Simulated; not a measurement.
Cell and atoms of amorphous germanium telluride (Ge₁₅Te₆₀): The frame is taken from the quench, at a set temperature of 300 K (mean kinetic temperature of the stretch 287 K), run with the CHGNet potential and a short-range wall. The volume is set by the preparation, not predicted. It is a model cell: composition and starting density were chosen by hand, and all elements were melted together. Levels lie close to the Fermi energy in this frame, and no moments were tried. The stretch lasted under a few ps.

```xyz
75
Lattice="13.5759 0.0000 0.0000 0.0000 13.5759 0.0000 0.0000 0.0000 13.5759" Properties=species:S:1:pos:R:3 pbc="T T T"
Ge     1.8874     6.0632     9.4948
Ge     5.8083     2.4881     2.3205
Ge     3.5692     9.2339     5.1349
Ge     0.8012    10.3236    10.4341
Ge     4.2633     6.8193     0.8713
Ge     7.6946    11.7609    12.5718
Ge     7.9779     3.4604    10.4502
Ge     7.8866     7.2525     3.9193
Ge    10.9300     6.1565    10.6148
Ge    11.1608    13.4735     6.8442
Ge    12.7138    12.5334     1.3913
Ge    13.2132     5.3911     3.8473
Ge     6.0871     7.1800    10.1833
Ge     9.8268     4.8888     6.5935
Ge     2.5304     2.1530     9.0626
Te     7.2019     0.3153     2.9420
Te     6.1958    11.0553     2.7636
Te     2.0024     9.8168     7.1779
Te     9.7222    11.0470     0.5205
Te     2.8542     0.7742    12.8024
Te     8.2334     0.8520    12.5143
Te     7.7750     8.9267    11.6593
Te     6.3572     9.8498     9.4961
Te    11.3055    11.8493     3.9766
Te     2.1184     8.3965     2.9655
Te    10.7363     0.6958     0.8040
Te     9.9759     7.4892     2.1962
Te     7.8377     4.6860     4.8274
Te    13.4612     0.2355     8.6589
Te     3.4960    10.1620     9.4584
Te     2.3713    10.7435     0.3109
Te    13.1666     4.2498     6.3475
Te     2.8119     4.1559    12.2389
Te    12.8774     6.2682     1.1678
Te     9.5232     6.6162    13.1585
Te    13.3292     1.8588     4.3609
Te     3.1804     1.6184     2.6953
Te     3.6347     0.0722     6.6810
Te    11.4312     4.3465    12.6171
Te     4.3208     4.2936     8.9434
Te     3.7961    13.5001    10.3735
Te     6.0070     1.3147     5.4959
Te     5.6290     7.4284     6.1939
Te    11.0353     3.6234     3.6810
Te     3.8341     8.0390    12.1265
Te     5.0680    11.7877    13.5219
Te     6.5967     1.3699     9.3108
Te    13.2064     1.7314     0.9740
Te    13.2551    12.6175    11.3691
Te     3.8173     3.0936     5.8588
Te     8.1194     5.9354     8.9589
Te    11.3211     7.5421     4.9662
Te     5.4654     5.2726     3.1808
Te     6.6330     5.0799    12.3720
Te     8.8568     2.9486     2.1265
Te     6.1631    10.3071     5.7695
Te    10.0432    12.6580    10.8785
Te    10.8453     2.9307    10.1649
Te    12.9074     9.9235     0.6899
Te     1.6390     4.5591     2.0870
Te     6.4421     8.4088     1.5445
Te     9.5303    11.5243     6.0781
Te     9.5640     8.5246     6.7774
Te     3.1742     6.1301     6.8778
Te    10.1268     2.4191     7.4049
Te     0.8253    13.3772     5.9709
Te     1.1792     7.2861    11.8995
Te    11.9376     8.8594    10.9918
Te     2.4750    12.5742     2.6692
Te     5.8699     2.4300    13.1117
Te     0.7517     3.2979    10.7106
Te    12.7679     6.0037     8.6195
Te    12.5104    10.0915     8.6422
Te    13.5201     9.9942     3.8040
Te     8.4294    13.0919     8.6935
```

Calculation: PBE-D3(BJ), scalar-relativistic without spin-orbit coupling, PAW (unnamed code default set, large-core Te) (plane waves to 420 eV). Sampling: the zone centre alone; Fermi-Dirac width 0.05 eV; no spin polarisation. One k-point is coarse where levels lie close to the Fermi energy, as here: forces can move by some tenths of an eV/Å on a denser mesh.

### Question
What static pressure (without the ions' kinetic part) does the frame have on this sampling and cutoff?

### Answer
0.28 GPa

### Question
Which atoms bear the largest forces, and how large is the r.m.s. force component?

### Answer
Te62 (1.56 eV/Å along [-0.73, -0.64, 0.24]), Te48 (1.53 eV/Å along [0.74, 0.67, -0.04]), Te68 (1.40 eV/Å along [-0.71, -0.28, 0.65]), Te18 (1.31 eV/Å along [-0.78, -0.06, -0.63]), Te47 (1.28 eV/Å along [-0.75, 0.66, 0.02]), Te23 (1.28 eV/Å along [0.36, 0.35, -0.87]), Te51 (1.22 eV/Å along [0.75, -0.41, -0.52]), Te26 (1.18 eV/Å along [-0.99, 0.11, 0.03]). The r.m.s. component is 0.46 eV/Å.
